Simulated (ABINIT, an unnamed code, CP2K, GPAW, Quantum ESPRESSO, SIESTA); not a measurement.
**Ta2N (P-3m1, 3 atoms in the cell) computed with different codes at matched settings**

Self-consistent single point.

```xyz
3
Lattice="3.1129 0.0000 0.0000 -1.5564 2.6958 0.0000 0.0000 0.0000 4.8698" Properties=species:S:1:pos:R:3 pbc="T T T"
Ta     1.5564     0.8986     3.6294
Ta     0.0000     1.7972     1.2404
N      0.0000     0.0000     0.0000
```

Shared settings, as the unnamed code writes them: kpoints.mp_grid.grid = 10 10 6; scf.occupations.method = fermi_dirac; scf.occupations.width = 0.136 eV. Potentials and cutoffs stand in the table.

```tsv
code	model	pressure (GPa)	largest force (eV/Å)	cutoff
Quantum ESPRESSO	PBEsol, GBRV 1.5 ultrasoft (PBESOL) pseudopotentials	-10.59	0.272	40 Ry
CP2K	PBEsol, GPW, DZVP-MOLOPT-SR-GTH basis, GTH-PBE potentials (GTH_POTENTIALS)	-10.01	0.365	grid 500 Ry
GPAW	PBEsol, GPAW PAW datasets PBEsol (made by gpaw-setup)	–	0.257	950 eV
SIESTA	GGA PBEsol, numerical atomic orbitals DZP, PseudoDojo PBEsol standard norm-conserving potentials (rewritten from UPF to PSML)	-9.32	0.210	grid 300 Ry
unnamed code	PBEsol, default PAW files made with PBE	-9.25	0.300	default
ABINIT	PBEsol, norm-conserving pseudopotentials (PseudoDojo nc-sr-04 PBEsol standard)	-9.02	0.295	42 Ha
```

A dash marks a value that a program does not give, or that is left out as unsure.

On the unnamed code's run: spin-orbit coupling is off. Spin polarisation is off; with an odd number of electrons in the cell that forces a metal, and a magnetic state may lie lower.

The spread over the programs that give each value: pressure within 1.57 GPa; size of the largest force within 0.155 eV/Å, whatever its direction.

CP2K and SIESTA use small atom-centred bases, whose incompleteness enters pressures, forces and empty levels differently from a plane-wave cutoff. The unnamed code's pressure is given at a fixed set of plane waves, as the other plane-wave codes print theirs; with its correction for the finite basis it is -8.97 GPa (the shift of 0.29 GPa shows how far the cutoff is from converged). The pressure of GPAW is left out: its cutoff lies under the one at which its stress was checked. In the pressure, Quantum ESPRESSO (by 1.33) lies more than 1 GPa from the median of the plane-wave programs. In the force vectors, CP2K (by 0.082) and SIESTA (by 0.494) lie more than 0.08 eV/Å from the median of the plane-wave programs. SIESTA's forces on the Ta atoms point the opposite way to those of the plane-wave programs, which the sizes in the table don't show.

The starting cell comes from a database of computed structures (which also holds hypothetical and non-ambient phases and stackings), without a prior relaxation at this level.

Left out of this page: Elk and FLEUR (not drawn, or without a comparable value).

Keys are those of the unnamed code.
